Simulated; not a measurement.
Start of a relaxation of (SiC)11/(ZnO)5 zinc blende (110) superlattice on SiC (ZnO held in this type, which need not be the stable form):

```yaml
crystal:
  lattice:
    - [3.09705, 0.00000, 0.00000]
    - [0.00000, 4.37979, 0.00000]
    - [0.00000, 0.00000, 25.52772]
  atoms:
    - { symbol: Si, position: [0.00000, 0.00000, 0.00000] }
    - { symbol: C, position: [0.50000, 0.25000, 0.00000] }
    - { symbol: Si, position: [0.50000, 0.50000, 0.06066] }
    - { symbol: C, position: [0.00000, 0.75000, 0.06066] }
    - { symbol: Si, position: [0.00000, 0.00000, 0.12132] }
    - { symbol: C, position: [0.50000, 0.25000, 0.12132] }
    - { symbol: Si, position: [0.50000, 0.50000, 0.18198] }
    - { symbol: C, position: [0.00000, 0.75000, 0.18198] }
    - { symbol: Si, position: [0.00000, 0.00000, 0.24264] }
    - { symbol: C, position: [0.50000, 0.25000, 0.24264] }
    - { symbol: Si, position: [0.50000, 0.50000, 0.30330] }
    - { symbol: C, position: [0.00000, 0.75000, 0.30330] }
    - { symbol: Si, position: [0.00000, 0.00000, 0.36396] }
    - { symbol: C, position: [0.50000, 0.25000, 0.36396] }
    - { symbol: Si, position: [0.50000, 0.50000, 0.42462] }
    - { symbol: C, position: [0.00000, 0.75000, 0.42462] }
    - { symbol: Si, position: [0.00000, 0.00000, 0.48528] }
    - { symbol: C, position: [0.50000, 0.25000, 0.48528] }
    - { symbol: Si, position: [0.50000, 0.50000, 0.54595] }
    - { symbol: C, position: [0.00000, 0.75000, 0.54595] }
    - { symbol: Si, position: [0.00000, 0.00000, 0.60661] }
    - { symbol: C, position: [0.50000, 0.25000, 0.60661] }
    - { symbol: Zn, position: [0.50000, 0.50000, 0.67021] }
    - { symbol: O, position: [0.00000, 0.75000, 0.67021] }
    - { symbol: Zn, position: [0.00000, 0.00000, 0.73676] }
    - { symbol: O, position: [0.50000, 0.25000, 0.73676] }
    - { symbol: Zn, position: [0.50000, 0.50000, 0.80330] }
    - { symbol: O, position: [0.00000, 0.75000, 0.80330] }
    - { symbol: Zn, position: [0.00000, 0.00000, 0.86985] }
    - { symbol: O, position: [0.50000, 0.25000, 0.86985] }
    - { symbol: Zn, position: [0.50000, 0.50000, 0.93640] }
    - { symbol: O, position: [0.00000, 0.75000, 0.93640] }
```

All values below come from PBE (plane waves to 420 eV, PAW). Spin–orbit coupling is left out. Its k-point mesh 8×6×1, Fermi–Dirac width 0.01 eV.

Held fixed: cell quantities a, b, angles; free forces relaxed under 0.02 eV/Å.

Task: What does it relax into, and how much energy is released?

Result: The energy falls by 1.473 eV, and the end has space group Pmm2, which the start had and the run cannot lower.

```yaml
crystal:
  lattice:
    - [3.09705, 0.00000, 0.00000]
    - [0.00000, 4.37979, 0.00000]
    - [0.00000, 0.00000, 25.50752]
  atoms:
    - { symbol: Si, position: [0.00000, 0.99670, 0.00092] }
    - { symbol: C, position: [0.50000, 0.22423, 0.00228] }
    - { symbol: Si, position: [0.50000, 0.48099, 0.06078] }
    - { symbol: C, position: [0.00000, 0.72940, 0.05947] }
    - { symbol: Si, position: [0.00000, 0.98165, 0.12092] }
    - { symbol: C, position: [0.50000, 0.23150, 0.12156] }
    - { symbol: Si, position: [0.50000, 0.48075, 0.18202] }
    - { symbol: C, position: [0.00000, 0.73088, 0.18168] }
    - { symbol: Si, position: [0.00000, 0.98124, 0.24253] }
    - { symbol: C, position: [0.50000, 0.23116, 0.24268] }
    - { symbol: Si, position: [0.50000, 0.48099, 0.30330] }
    - { symbol: C, position: [0.00000, 0.73104, 0.30330] }
    - { symbol: Si, position: [0.00000, 0.98124, 0.36408] }
    - { symbol: C, position: [0.50000, 0.23116, 0.36393] }
    - { symbol: Si, position: [0.50000, 0.48075, 0.42459] }
    - { symbol: C, position: [0.00000, 0.73088, 0.42493] }
    - { symbol: Si, position: [0.00000, 0.98165, 0.48569] }
    - { symbol: C, position: [0.50000, 0.23150, 0.48504] }
    - { symbol: Si, position: [0.50000, 0.48099, 0.54583] }
    - { symbol: C, position: [0.00000, 0.72940, 0.54713] }
    - { symbol: Si, position: [0.00000, 0.99670, 0.60569] }
    - { symbol: C, position: [0.50000, 0.22423, 0.60432] }
    - { symbol: Zn, position: [0.50000, 0.49635, 0.66578] }
    - { symbol: O, position: [0.00000, 0.80652, 0.66600] }
    - { symbol: Zn, position: [0.00000, 0.03489, 0.73551] }
    - { symbol: O, position: [0.50000, 0.31209, 0.73682] }
    - { symbol: Zn, position: [0.50000, 0.53647, 0.80330] }
    - { symbol: O, position: [0.00000, 0.81481, 0.80330] }
    - { symbol: Zn, position: [0.00000, 0.03489, 0.87110] }
    - { symbol: O, position: [0.50000, 0.31209, 0.86979] }
    - { symbol: Zn, position: [0.50000, 0.49635, 0.94083] }
    - { symbol: O, position: [0.00000, 0.80652, 0.94061] }
```
